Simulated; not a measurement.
The starting structures come from a database of crystals and need not be the phases stable at ambient conditions.

By PBEsol, the system below comes out a metal.

## Open channels of MnGa (P-6m2, not sure to be the ambient phase, 2 atoms a cell, 13.5 Å³ an atom, -8 GPa at this level) against energy

Level of theory: PBEsol (plane waves, PAW).

Direction: normal of (001); mesh across the current 42×42; rigid bands, no spin-orbit coupling. The ferromagnetic order is imposed.

```tsv
E − E_F (eV)	G/A, both spins (10¹⁵ S/m²)
-1.5	0.73
-1.3	0.75
-1.1	1.0
-0.9	1.2
-0.7	1.1
-0.5	0.94
-0.3	0.84
-0.1	0.82
0.1	0.70
0.3	[?]
0.5	[?]
0.7	1.1
0.9	1.2
1.1	1.3
1.3	1.2
1.5	1.2
```

Q: Complete the blanks.

A: 
- 0.3, G/A, both spins (10¹⁵ S/m²): 0.72
- 0.5, G/A, both spins (10¹⁵ S/m²): 0.90
